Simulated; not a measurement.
Eu on the Zn site + O vacancy in wurtzite ZnO

Level of theory: PBE, PAW (plane waves to 420 eV). The supercell holds 96 host sites (3×2×2 repeats of a cell of 8 atoms), with a 2×2×2 shifted k-point sampling for the final energies. Sites at the start: the Zn site; O 2.00 Å away. A cell of this size leaves errors of a few tenths of an eV. The semilocal functional narrows the gap, so deep levels can fall outside it. Spin–orbit coupling is left out, and no Hubbard U is applied to the open shells. Each state is the lowest found from its start.

Formation energies E_f are those of the neutral cell. Chemical conditions: O-rich (Δμ(O) = 0.00 eV, Δμ(Zn) = -2.85 eV, Δμ(Eu) = -5.59 eV, bounded by EuO (Fm-3m); only phases computed here count, gases as isolated molecules at 0 K); Zn-rich (Δμ(O) = -2.85 eV, Δμ(Zn) = 0.00 eV, Δμ(Eu) = -2.75 eV, bounded by EuO (Fm-3m); only phases computed here count, gases as isolated molecules at 0 K). Reference phases: Eu: bcc Eu, ferromagnetic, O: O2 molecule in a box, Zn: hcp Zn. Eu2O3, the stable europium oxide beside ZnO under both O-rich and Zn-rich conditions, is not among the computed phases. Both limits on Eu are therefore set too high, and both E_f come out too low, the O-rich one the more so.

The name describes the start; the neighbours show where the atoms ended.

```tsv
charge	moment (μB)	largest move off a lattice site (Å)	neighbours of the last Eu atom of the defect at the end (Å)	E_f, O-rich (eV)	E_f, Zn-rich (eV)
+2	7.0	0.61	O 2.23, O 2.23, O 2.29, O 3.01	–	–
+1†	6.9	0.21	O 2.20, O 2.20, O 2.24, O 3.01	–	–
0	7.0	0.28	O 2.23, O 2.23, O 2.26, O 3.04, Zn 3.13, Zn 3.17, Zn 3.17	4.25	1.40
−1†	fractional	0.31	O 2.23, O 2.23, O 2.26, O 3.03, Zn 3.12, Zn 3.16, Zn 3.16	–	–
```

† Not settled in this cell, so no level is given: charge +1: a level filled in part; charge −1: fractional moment.

Starting moments that weren't kept: charge +1 began with 6 μB and ended with 6.9; charge −1 began with 6 μB and ended with a fractional moment.

All states together cost around 19 core-hours (rough).
